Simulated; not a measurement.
Functionals compared on a O vacancy (middle of the slab) in a 2x1 cell of the 1x1 (101) surface of tetragonal ZrO2 (a metastable polymorph) (cut with top plane O), in the program (plane waves, PAW). The structure was relaxed with PBE; the other rows are single points on it, each with its references at the same level. Cutoff 420 eV (500 eV for r2SCAN). The points keep PBE's geometry, so the relaxation of a polaron and the settling of charge on one site are left out. HSE06 used the coarser mesh 2x3x1.

Host crystal: tetragonal ZrO2, with a band gap (PBE, scalar-relativistic without spin-orbit coupling).

Model: 35-atom slab, 7.6 Å thick at the start (thin: gaps and levels are the slab's own), 3x3x1 mesh, Fermi-Dirac 0.01 eV, dipole correction, 6 atoms held, the rest relaxed; start symmetry kept, larger cells not searched; spin-polarised from one start with parallel moments (other orders not tried), no spin-orbit, no U. The starting moment vanished. These notes are the PBE run's. r2SCAN: The program's check for a lower electronic state was not made. HSE06: The program's check for a lower electronic state was not made.

```csv
functional,formation energy (eV),magnetic moment of the cell (μB)
PBE,5.47,0.00
r2SCAN,5.99,0.00
HSE06,5.79,0.00
```

The program is a quantum-chemistry and plane-wave code.
